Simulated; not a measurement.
The parent structure is AgCl in the rock salt structure (space group Fm-3m, No. 225; a = 5.611 Å). Axes: x, y, z lie along the cube axes.

Level of theory: PBE, no spin-orbit coupling.

Strains are applied to the cell and any free atomic positions relax.

One change was made to it. Results:

| quantity | base | after |
|---|---|---|
| band gap | 0.92 eV | 0.86 eV |
| shortest interatomic distance | 2.806 Å | 2.750 Å |
| energy relative to the base (free energy F) | 0 meV/atom | +1.6 meV/atom |

Question: What was done to the base?
A) uniaxial strain ε_zz = −2.00 %
B) uniaxial strain ε_zz = −0.50 %
C) uniaxial strain ε_zz = +1.50 %

Answer: A, uniaxial strain ε_zz = −2.00 %. For comparison, the shortest interatomic distance in the other runs: uniaxial strain ε_zz = +1.50 % gives 2.806 Å; uniaxial strain ε_zz = −0.50 % gives 2.792 Å.

No phonon test of stability was made.
